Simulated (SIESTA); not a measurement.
## Short convergence ladders for the (001) slab of As (cut from a parent of space group no. 166; 6 atoms in the cell)

```
As
1.0
    3.77880     0.00000     0.00000
   -1.88940     3.27254     0.00000
    0.00000     0.00000    22.34792
As
6
Direct
  0.00000   0.00000   0.37048
  0.66667   0.33333   0.31323
  0.66667   0.33333   0.52862
  0.33333   0.66667   0.47137
  0.33333   0.66667   0.68677
  0.00000   0.00000   0.62952
```

Base method: GGA PBE, numerical atomic orbitals DZP, PseudoDojo PBE standard norm-conserving potentials (rewritten from UPF to PSML) (SIESTA).

Base settings: XC.functional = GGA; XC.authors = PBE; potentials = PseudoDojo PBE standard; PAO.BasisSize = DZP; PAO.EnergyShift = 0.01 Ry; MeshCutoff = 400 Ry; kgrid.MonkhorstPack = 5 5 1; OccupationFunction = FD; ElectronicTemperature = 0.1 eV; MaxSCFIterations = 150.

**The vacuum**

The mesh stays at the base's, so the ladder's end is converged at best in this setting alone.

Only quantities that move along the ladder and can be compared are tabulated; forces are left out, as grid noise moves with the cell.

| vacuum between outermost atoms (Å) | free energy less the last step's (meV/atom) |
|---|---|
| 3.0 | -108.06 |
| 4.0 | -43.49 |
| 5.0 | -8.32 |
| 6.0 | 0.01 |
| 7.0 | 0.00 |
| 8.0 | -0.19 |
| 10.0 | 0.31 |
| 12.0 | -0.14 |
| 14.0 | -0.29 |
| 17.0 | 0.09 |
| 20.0 | 0.13 |
| 25.0 | 0.24 |
| 30.0 | 0.00 |

Smallest vacuum between outermost atoms (Å) that holds the free energy within 1 meV/atom of the last step, with all finer ones: 6.0; the step before is off by 8.3 meV/atom.

**The k-point mesh**

Only quantities that move along the ladder and can be compared are tabulated.

```tsv
kgrid.MonkhorstPack	free energy less the last step's (meV/atom)	largest difference of a force vector from the last step's (eV/Å)
2 2 1	424.84	0.972
3 3 1	29.79	0.567
4 4 1	-21.54	0.310
5 5 1	-13.96	0.213
6 6 1	-8.71	0.128
7 7 1	-5.11	0.077
9 9 1	-1.26	0.014
10 10 1	-0.59	0.003
12 12 1	-0.04	0.012
14 14 1	0.00	0.006
16 16 1	-0.05	0.001
19 19 1	-0.04	0.003
22 22 1	-0.01	0.001
26 26 1	0.00	0.000
```

Coarsest kgrid.MonkhorstPack that holds the free energy within 2 meV/atom of the last step, with all finer ones: 9 9 1; the step before is off by 5.1 meV/atom.

Coarsest kgrid.MonkhorstPack that holds the forces within 0.01 eV/Å of the last step, with all finer ones: 14 14 1; the step before is off by 0.012 eV/Å.

**The cutoff of the real-space grid**

The mesh stays at the base's, so the ladder's end is converged at best in this setting alone.

Only quantities that move along the ladder and can be compared are tabulated.

```csv
MeshCutoff,free energy less the last step's (meV/atom),largest difference of a force vector from the last step's (eV/Å)
200 Ry (204 Ry used),-47.42,0.038
240 Ry (258 Ry used),-30.10,0.008
280 Ry (319 Ry used),-15.17,0.001
340 Ry (346 Ry used),-8.76,0.003
400 Ry (403 Ry used),-7.81,0.002
480 Ry (498 Ry used),-2.55,0.000
600 Ry (645 Ry used),-1.35,0.001
800 Ry (816 Ry used),0.00,0.000
```

State of the free energy at the end of the ladder: still drifting one way, by 2.6 meV/atom over the last two steps, so the last step is no safe reference.

Coarsest MeshCutoff that holds the forces within 0.02 eV/Å of the last step, with all finer ones: 240 Ry (258 Ry used); the step before is off by 0.038 eV/Å.

Two neighbours can agree and both be off: 340 Ry and 400 Ry differ by 0.95 meV/atom in the free energy, yet lie 8.76 and 7.81 meV/atom from the last step.

On the base run: the starting cell has typed, rounded lattice constants, without a prior relaxation at this level. The slab is cut from that crystal, and its faces are unrelaxed. Its lattice was rescaled by up to half a per cent. Spin polarisation is off, though cut faces can carry moments; the slab shows no gap. Values carry the incompleteness of an atom-centred basis. In the base run, forces exceed 1 eV/Å. Without a gap this mesh is coarse (it stands for a supercell whose shortest in-plane vector is 19 Å).
